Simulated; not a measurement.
**By hand: energy of one form of CuCl over another**

Subject: the energy of one form of CuCl over another. The value is E(A) − E(B), in meV per atom.

A: CuCl (zinc blende, F-43m), 2 atoms in the cell; spin state with PBE: run without spin. Conventional cell: a = b = c = 5.4241 Å, α = β = γ = 90.00°.

B: CuCl (wurtzite, P6₃mc), 4 atoms in the cell; this is a cell whose start was taken from, or built on, an entry of a structure database, and that this text hasn't matched to a measured one; spin state with PBE: run without spin.
```xyz
4
Lattice="3.8194 0.0000 0.0000 -1.9097 3.3077 0.0000 0.0000 0.0000 6.3211" Properties=species:S:1:pos:R:3 pbc="T T T"
Cu     1.9097     1.1026     5.5121
Cu     0.0000     2.2051     2.3515
Cl     1.9097     1.1026     3.1795
Cl     0.0000     2.2051     0.0189
```

Setting: static, neutral cells (PAW) whose structures rest at the PBE level. The program runs with its default PAW set. Other levels take these structures. The lattices are those relaxed with PBE, so at other levels the solids can be strained, which adds to the spread. A dispersion term (D3(BJ), or D4 for r2SCAN) was computed beside these levels and is taken off wherever the name lacks it. No Hubbard U is applied.

Total energies of the cells in eV, at zero smearing width. They compare only within one column; the weights balance every element.

```
cell                   atoms  weight           PBE        PBEsol
---------------------  -----  ------  ------------  ------------
A: CuCl (zinc blende)      2      +2   -7705.43085   -7650.27792
B: CuCl (wurtzite)         4      −1  -15410.85644  -15300.55125
```

PBE: 2 × (-7705.43085) − (-15410.85644) = -0.005 eV; dividing by 4 atoms gives -1 meV/atom.

PBEsol: 2 × (-7650.27792) − (-15300.55125) = -0.005 eV; dividing by 4 atoms gives -1 meV/atom.
